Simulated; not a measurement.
## Corundum In₂O₃ (high-pressure phase)

Level of theory: PBEsol (plane waves, PAW).

Numerical settings: plane-wave cutoff 520 eV, 8×8×8 k mesh, Fermi–Dirac smearing 0.01 eV, scalar-relativistic PAW data made under PBE.

Cell: measured lattice: a = b = 5.487 Å, c = 14.510 Å, α = β = 90.00°, γ = 120.00°.

```json
{
 "band_gap": "1.20 eV",
 "smallest_direct_gap_on_the_k_points_sampled": "1.24 eV"
}
```

Note: cell and atoms aren't relaxed at this level (largest force component 0.16 eV/Å, pressure 2.1 GPa).

Spin–orbit coupling is not included.

The computed numbers hold no vibrational or temperature effects.

It cost roughly 40 core-seconds of CPU time.
